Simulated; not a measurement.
We consider rock-salt LaN, described by BLYP (plane waves, PAW).

Run with plane-wave cutoff 520 eV, 12×12×12 k mesh, Fermi–Dirac smearing 0.01 eV, scalar-relativistic PAW data made under PBE.

Equation-of-state points:

| V (Å³/atom) | E − E_lowest (meV/atom) | P (GPa) |
|---|---|---|
| 18.272 | 28.12 | 8.11 |
| 18.661 | 12.07 | 5.16 |
| 19.050 | 2.91 | 2.44 |
| 19.438 | 0.00 | 0.00 |
| 19.827 | 2.71 | -2.20 |
| 20.216 | 10.48 | -4.17 |
| 20.605 | 22.80 | -5.94 |

Question: Estimate the bulk modulus and its pressure derivative from these points.

Answer: V0 = 19.439 Å³/atom, B0 = 116 GPa, B′ = 4.2 (fit to the energies at full precision).

Note: the volume lies 5 % above that of the published cell.

Spin–orbit coupling is not included.

Static lattice: no zero-point or thermal effects.

Cost on a shared machine: around 27 core-seconds (rough).

The program is an electronic-structure code.
